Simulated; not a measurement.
## Pressure series in MgO

Take MgO (space group P6_3/mmc, No. 194; a cell from a computed database, its experimental status unchecked) as the base.

```
CELL_PARAMETERS angstrom
      3.49395     0.00000     0.00000
     -1.74697     3.02585     0.00000
      0.00000     0.00000     4.19407
ATOMIC_POSITIONS crystal
  Mg 0.66667 0.33333 0.75000
  Mg 0.33333 0.66667 0.25000
  O  0.66667 0.33333 0.25000
  O  0.33333 0.66667 0.75000
```

Cell and atoms are relaxed at each pressure.

The values are results of Kohn–Sham DFT with the PBEsol functional, run with PAW and 420 eV plane waves, no spin-orbit coupling, not measurements.

| case | electron mass | hole mass | lattice parameter a |
|---|---|---|---|
| base | 0.37 mₑ along c, 0.33 mₑ across (at Γ) | 0.39 mₑ along c, 2.0 mₑ across (at Γ) | 3.494 Å |
| pressure −2 GPa | 0.36 mₑ along c, 0.33 mₑ across (at Γ) | 0.38 mₑ along c, 2.0 mₑ across (at Γ) | 3.513 Å |
| pressure −1 GPa | 0.36 mₑ along c, 0.33 mₑ across (at Γ) | 0.38 mₑ along c, 2.0 mₑ across (at Γ) | 3.504 Å |
| pressure 0.3 GPa | 0.37 mₑ along c, 0.33 mₑ across (at Γ) | 0.39 mₑ along c, 2.2 mₑ across (at Γ) | 3.491 Å |
| pressure 0.7 GPa | 0.37 mₑ along c, 0.34 mₑ across (at Γ) | 0.39 mₑ along c, 2.0 mₑ across (at Γ) | 3.488 Å |
| pressure 1.5 GPa | 0.37 mₑ along c, 0.34 mₑ across (at Γ) | 0.39 mₑ along c, 2.0 mₑ across (at Γ) | 3.480 Å |
| pressure 3 GPa | 0.38 mₑ along c, 0.34 mₑ across (at Γ) | 0.39 mₑ along c, 2.0 mₑ across (at Γ) | 3.467 Å |
| pressure 5 GPa | 0.38 mₑ along c, 0.34 mₑ across (at Γ) | 0.39 mₑ along c, 2.0 mₑ across (at Γ) | 3.451 Å |
| pressure 7.5 GPa | 0.39 mₑ along c, 0.34 mₑ across (at Γ) | 0.40 mₑ along c, 2.0 mₑ across (at Γ) | 3.432 Å |
| pressure 10 GPa | 0.39 mₑ along c, 0.35 mₑ across (at Γ) | 0.40 mₑ along c, 1.9 mₑ across (at Γ) | 3.414 Å |

The levels and masses belong to the bands next to the band gap. Load acts through the strain it causes; cell and atoms are relaxed under it. Masses are band curvatures over ±0.01 Å⁻¹ around the edge. The hole mass of 2.2 mₑ across c at 0.3 GPa is numerical scatter, not an effect of pressure: the cell changes smoothly and the rows on either side give 2.0 mₑ. The small drop to 1.9 mₑ at 10 GPa is within that scatter. Whether these cells are dynamically stable was not tested. Competing high-pressure phases were not computed. This is not the structure that MgO has at room temperature and ambient pressure.
